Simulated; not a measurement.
The reference is C in the diamond structure (space group Fd-3m, No. 227; a = 3.5603 Å). Axes: x, y, z lie along the cube axes.

Computed with an electronic-structure code, r2SCAN, PAW, cutoff 500 eV, without spin-orbit coupling, earlier PAW set.

Before the change:

| Property | Value |
|---|---|
| Valley order | a point along ⟨100⟩, about 1.3 Å⁻¹ from Γ 4.36 eV |
| Smallest direct gap | 5.89 eV |
| Valence-band top at Γ | 0.00, 0.00, 0.00 eV |

Perturbation: biaxial strain −0.55 %, plane normal [111], relaxed out of plane (Cartesian); in-plane vectors clamped, the third vector and the atoms free.

**Question.** What does the calculation give for the valley order, smallest direct gap and valence-band top at Γ after the change?

**Answer.** The valley order (the lowest conduction-band minima on the path, energy above the VBM, named in the base's zone) changes from a point along ⟨100⟩, about 1.3 Å⁻¹ from Γ 4.36 eV to the same kind of point at 4.38 eV (strain with its plane normal along [111] keeps all the ⟨100⟩ valleys equivalent); the smallest direct gap decreases by 0.098 eV (5.89 eV → 5.80 eV); the valence-band top at Γ (three highest levels, from the VBM) goes from 0.00, 0.00, 0.00 eV to 0.00, 0.00, -0.02 eV.

No phonon test of stability was made.
